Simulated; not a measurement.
The parent structure is SnS2 in the CdI2 type structure (space group P-3m1, No. 164; a = 3.6260 Å, c = 5.5735 Å; layered, stacked along the Cartesian z axis).

The values are results of DFT with PBEsol-D3(BJ), PAW potentials and a 420 eV plane-wave cutoff, no spin-orbit coupling, earlier PAW set, not measurements.

Base values:

The gap character comes out as indirect, K–Γ (87 % along) → k = (0, 0.455, 1/3) in the run's primitive reciprocal basis. The conduction-band minimum is the lowest point found on an 11 × 11 × 6 k-mesh, so its position is only as fine as that mesh. The indirect gap is 0.96 eV. The smallest direct gap is 1.58 eV.

One thing is altered: every lattice vector is shortened by 0.67 %; the atoms relax in the strained cell.

Q: Estimate the effect on the gap character.

A: The gap character remains indirect, K–Γ (87 % along) → k = (0, 0.455, 1/3) in the run's primitive reciprocal basis.

Q: How does this affect the smallest direct gap?

A: The smallest direct gap goes up by 0.09 eV (1.58 eV → 1.67 eV).

Q: What mean deformation potential ΔEg/Δln V does this give for the indirect gap?

A: The mean gap deformation potential ΔEg/Δln V is +0.9 eV: the indirect gap narrows slightly on compression (0.96 eV → 0.94 eV), while the direct gap widens.

Q: Estimate the effect on the energy relative to the base.

A: The energy goes up by 1.5 meV/atom.

Whether these cells are dynamically stable was not tested.
